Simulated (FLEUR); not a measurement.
FLEUR run on CaS (Fm-3m, 2 atoms in the cell): self-consistent single point.

Level of theory: PBEsol, all-electron FLAPW (FLEUR), scalar-relativistic valence in FLEUR.

The change in words: lattice scaled by 0.98. Reference geometry:
```
CELL_PARAMETERS angstrom
      0.00000     2.85237     2.85237
      2.85237     0.00000     2.85237
      2.85237     2.85237     0.00000
ATOMIC_POSITIONS crystal
  Ca 0.00000 0.00000 0.00000
  S  0.50000 0.50000 0.50000
```

Reference input (self-consistent single point, DFT, PBEsol, all-electron FLAPW (FLEUR), scalar-relativistic valence): Kmax = 4.1 1/bohr; GmaxXC = 12.3 1/bohr; xcFunctional = PBEs; jspins = 1; l_soc = F; mode = hist; fermiSmearingEnergy = 0.0001 Htr; mesh (inpgen div1-3) = 8 8 8; inpgen gamma flag = true; Gmax = 12.3 1/bohr; numbands = 0; maxIterBroyd = 15. This run's input differs from it in these lines:

```diff
@@ -3,5 +3,5 @@
 &input film=f /
--0.0000000000 5.3902075547 5.3902075547
-5.3902075547 -0.0000000000 5.3902075547
-5.3902075547 5.3902075547 -0.0000000000
+0.0000000000 5.2824043485 5.2824043485
+5.2824043485 -0.0000000000 5.2824043485
+5.2824043485 5.2824043485 0.0000000000
 1.0
@@ -44,5 +44,5 @@
          <bravaisMatrix>
-            <row-1>    0.0000000000000000     5.3902075546999999     5.3902075546999999</row-1>
-            <row-2>    5.3902075546999999     0.0000000000000000     5.3902075546999999</row-2>
-            <row-3>    5.3902075546999999     5.3902075546999999     0.0000000000000000</row-3>
+            <row-1>    0.0000000000000000     5.2824043485000001     5.2824043485000001</row-1>
+            <row-2>    5.2824043485000001     0.0000000000000000     5.2824043485000001</row-2>
+            <row-3>    5.2824043485000001     5.2824043485000001     0.0000000000000000</row-3>
          </bravaisMatrix>
```

Log, with long lists cut:

```
 Iteration:     1   Distance:       5.74680392 me/bohr^3
 Iteration:     2   Distance:       5.20789109 me/bohr^3
 Iteration:     3   Distance:       2.39704216 me/bohr^3
 Iteration:     4   Distance:       0.71568013 me/bohr^3
 Iteration:     5   Distance:       0.56692133 me/bohr^3
   [... 5 lines left out ...]
 Iteration:    11   Distance:       0.00032233 me/bohr^3
 Iteration:    12   Distance:       0.00016064 me/bohr^3
 Iteration:    13   Distance:       0.00001766 me/bohr^3
 Iteration:    14   Distance:       0.00000887 me/bohr^3
 Run finished successfully
 Stop message:
   Structural relaxation: Done

[file out, last iteration]
             iter=     15
[...]
          total density-effective poten   -1.7016437696E+03
          total charge density-energy d   -6.0389036160E+01
 Updated energy parameters for spin:           1
[...]
 fermi energy and band-weighting factors:

[...]
FERMIE:
          first approx. to ef    (T=0)  :   0.175475 htr   (energy of the highest occ. eigenvalue)
          number of occ. states  (T=0)  :        232
          first approx. to seigv (T=0)  :  -5.597163 htr
          sum of weights of occ. states :   8.000000
          sum of semicore charge        :   0.000000 e
FERHIS:  Fermi-Energy by histogram:
          bandgap                     :   0.077342 htr
   [... lines left out ...]
          charge neutrality (T=0)     :   0.000000    (zero if the highest occ. eigenvalue is "entirely" occupied)
 Direct bandgap for spin            1 :   0.10889378921186224       Htr
 ---->    free energy=                     -1078.2783541795 htr
   [... lines left out ...]
      extrapolation for T->0
 ---->    total electron energy=           -1078.2783541795 htr
 ***** TOTAL FORCES ON ATOMS *****
 TOTAL FORCE FOR ATOM TYPE=  1  X=  0.000   Y=  0.000   Z=  0.000
                       FX_TOT= 0.000000 FY_TOT= 0.000000 FZ_TOT= 0.000000
 TOTAL FORCE FOR ATOM TYPE=  2  X=  5.282   Y=  5.282   Z=  5.282
                       FX_TOT= 0.000000 FY_TOT= 0.000000 FZ_TOT= 0.000000
 Structural relaxation: Done
```

The run converged in 14 iterations. FLEUR gives forces in its relaxation mode, with a further iteration, so its stop message speaks of a relaxation. Against the reference run the free energy drops by 2.4 meV/atom and the gap on the mesh goes from 2.257 to 2.105 eV.

The starting cell comes from a database of computed structures (which also holds hypothetical and non-ambient phases and stackings), without a prior relaxation at this level. For this run, on top of that: lattice scaled by 0.98. Values depend on the basis (sphere radii, cutoffs, local orbitals), which need not be converged.
